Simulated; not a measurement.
Cu on the 1x1 (111) surface of fcc Au (the real clean face reconstructs), one in a 1x1 cell, energies for each (7.5 Å²). Energies are against an atom of fcc Cu, without zero-point or thermal terms; each row is named by its start.

Computed with PBE (plane waves to 420 eV, PAW).

Model: slab of 4 Au layers with one atom each, 7.2 Å thick at the start under the adsorbate (thin: gaps and levels are the slab's own), 12x12x1 mesh, Fermi-Dirac 0.1 eV, dipole correction, 2 atoms held, the rest relaxed; each run with such symmetry as its start has; no spin, no spin-orbit, no U, no dispersion correction.

A negative adsorption energy means that the adsorbate is more stable on the surface than in its reference. Starts that drift may end in the same place. Heights count from the host atoms within 0.3 Å of the top one.

```
starting site                           E_ads (eV)  height (Å)  nearest host atom (Å)  bonded to  Δ work function (eV)  lateral drift (Å)
--------------------------------------  ----------  ----------  ---------------------  ---------  --------------------  -----------------
top Au                                         ___        2.55                Au 2.55         Au                 -0.50                0.0
hollow Au-Au-Au over Au at depth 2.4 Å        0.49        2.05                Au 2.66       3 Au                 -0.61                0.0
hollow Au-Au-Au over Au at depth 4.8 Å        0.46        2.03                Au 2.65       3 Au                 -0.62                0.0
bridge Au-Au (span 2.9 Å)                     0.46        2.03                Au 2.65       3 Au                 -0.62                0.8
```

Q: Complete the blanks.

A: 
- top Au, E_ads (eV): 0.89
